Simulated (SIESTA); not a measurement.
A user runs SIESTA on I (Cmce, 4 atoms in the cell) and asks whether the run is sound. The aim is a self-consistent single point with DFT, GGA revPBE, numerical atomic orbitals DZP, PseudoDojo PBE standard norm-conserving potentials (rewritten from UPF to PSML).

Input:

```
# files in the folder: I.psml (PseudoDojo PBE standard)
SystemName  I
SystemLabel i

NumberOfAtoms                4
NumberOfSpecies              1
%block ChemicalSpeciesLabel
  1 53 I
%endblock ChemicalSpeciesLabel
LatticeConstant              1.0 Bohr
%block LatticeVectors
     4.525894068   -6.869154463   -0.000000000
     4.525894068    6.869154463    0.000000000
     0.000000000    0.000000000   18.500418760
%endblock LatticeVectors
AtomicCoordinatesFormat      Bohr
%block AtomicCoordinatesAndAtomicSpecies
     7.657812764   -0.000000000   16.335869765  1
     5.919869442    0.000000000    7.085660385  1
     3.131918695   -0.000000000   11.414758375  1
     1.393975373   -0.000000000    2.164548995  1
%endblock AtomicCoordinatesAndAtomicSpecies

XC.functional                GGA
XC.authors                   revPBE
PAO.BasisSize                DZP
PAO.EnergyShift              0.005 Ry
MeshCutoff                   30 Ry
%block kgrid.MonkhorstPack
    7   0   0  0.0
    0   7   0  0.0
    0   0   3  0.0
%endblock kgrid.MonkhorstPack
OccupationFunction           MP
OccupationMPOrder            0
ElectronicTemperature        580.23 K

MaxSCFIterations             150
SCF.Mixer.Method             Pulay
SCF.Mixer.Weight             0.1
SCF.Mixer.History            8
SCF.DM.Tolerance             1.0E-05
Diag.ParallelOverK           true
WriteForces                  true
```

The program printed (abridged):

```
reinit: Reading from file input.fdf

reinit: System Name: I
reinit: System Label: i

coor:   Atomic-coordinates input format  =     Cartesian coordinates
coor:                                            (in Bohr units)

siesta: Atomic coordinates (Bohr) and species
   [... lines left out ...]
diag: Orthogonalization factor                      =  0.100E-05
diag: Memory factor                                 =  1.0000

superc: Internal auxiliary supercell:     5 x     5 x     3  =      75
superc: Number of atoms, orbitals, and projectors:    300   3900   9600

                        Single-point calculation

superc: Internal auxiliary supercell:     5 x     5 x     3  =      75
superc: Number of atoms, orbitals, and projectors:    300   3900   9600

outcell: Unit cell vectors (Ang):
        2.395000   -3.635000   -0.000000
        2.395000    3.635000    0.000000
        0.000000    0.000000    9.790000

outcell: Cell vector modules (Ang)   :    4.353074    4.353074    9.790000
outcell: Cell angles (23,13,12) (deg):     90.0000     90.0000    113.2405
outcell: Cell volume (Ang**3)        :    170.4601
new_DM -- step:     1
Initializing Density Matrix...

Attempting to read DM from file... Failed...
DM filled with atomic data:

InitMesh: MESH = 16 x 16 x 36 = 9216
InitMesh: Mesh cutoff (required, used) =    30.000    37.372 Ry

stepf: Methfessel-Paxton step function
       Using Hermite-Gauss polynomials of order  0
        iscf     Eharris(eV)        E_KS(eV)     FreeEng(eV)     dDmax    Ef(eV) dHmax(eV)
   scf:    1    -1405.808225    -1407.453383    -1407.453383  0.571168 -3.988946  0.917938
   scf:    2    -1407.560690    -1407.507979    -1407.507979  0.012608 -4.055649  0.794074
   scf:    3    -1407.725629    -1407.641415    -1407.641415  0.067368 -4.426374  0.120367
   scf:    4    -1407.657685    -1407.651530    -1407.651530  0.015422 -4.471737  0.020588
   scf:    5    -1407.651922    -1407.651745    -1407.651745  0.001156 -4.476756  0.017111
   scf:    6    -1407.652012    -1407.651912    -1407.651912  0.001896 -4.474503  0.003898
   scf:    7    -1407.651924    -1407.651919    -1407.651919  0.000928 -4.474231  0.000334
   scf:    8    -1407.651919    -1407.651919    -1407.651919  0.000074 -4.474210  0.000263
   scf:    9    -1407.651919    -1407.651919    -1407.651919  0.000040 -4.474423  0.000031
   scf:   10    -1407.651919    -1407.651919    -1407.651919  0.000002 -4.474422  0.000018
SCF Convergence by DM+H criterion
max |DM_out - DM_in|         :     0.0000021534
max |H_out - H_in|      (eV) :     0.0000175424
SCF cycle converged after 10 iterations

Using DM_out to compute the final energy and forces

siesta: E_KS(eV) =            -1407.6519

siesta: E_KS - E_eggbox =     -1407.6519

siesta: Atomic forces (eV/Ang):
     1   -0.456187    0.000000   -0.810762
     2    0.456188   -0.000000   -0.810763
     3   -0.456188   -0.000000    0.810763
     4    0.456187    0.000000    0.810762
   Tot    0.000000    0.000000    0.000000
   Max    0.810763
   Res    0.537104    sqrt( Sum f_i^2 / 3N )
   Max    0.810763    constrained

Stress tensor Voigt[x,y,z,yz,xz,xy] (kbar):      -14.99      -12.32      -29.91        0.00        0.00       -0.00
   [... lines left out ...]
siesta: FreeEng =     -1407.651919
   [... lines left out ...]
siesta:    -0.000000   -0.007691    0.000000
siesta:     0.000000    0.000000   -0.018668

siesta: Cell volume =        170.460053 Ang**3

siesta: Pressure (static):
siesta:                Solid            Molecule  Units
siesta:           0.00012966          0.00023746  Ry/Bohr**3
siesta:           0.01190457          0.02180282  eV/Ang**3
siesta:          19.07323176         34.93197533  kBar
```

Task: Is anything amiss in this input, and did it matter?

Result: The results are close to the sound ones and would serve for rough work. The doubtful point is the low MeshCutoff of 30 Ry, which makes the real-space grid coarse. SIESTA integrates the density-dependent and local potential terms on this grid, while the atomic orbitals of the basis stay the same. Too coarse a grid can spoil energies, forces and stress, but here the changes are small. The run converged in 10 iterations without an error; against the sound input the free energy falls by 2.1 meV/atom, the pressure stays at 1.91 GPa, the largest force hardly changes (0.938 to 0.930 eV/Å) and the gap on the mesh stays at 1.100 eV.

The sound input it was made from differs as follows (other fixes are possible):
```diff
-MeshCutoff                   30 Ry
+MeshCutoff                   350 Ry
```

With that input, the run converged in 10 iterations: free energy E − TS -1407.6436 eV; top of the valence band (on the code's own zero) -5.07 eV; gap on the k-point mesh 1.10 eV; pressure 1.91 GPa; largest force (vector length) 0.938 eV/Å (DFT, GGA revPBE, numerical atomic orbitals DZP, PseudoDojo PBE standard norm-conserving potentials (rewritten from UPF to PSML)).

On the sound input: the starting cell has typed, rounded lattice constants, without a prior relaxation at this level. Spin-orbit coupling is off. Values carry the incompleteness of an atom-centred basis.
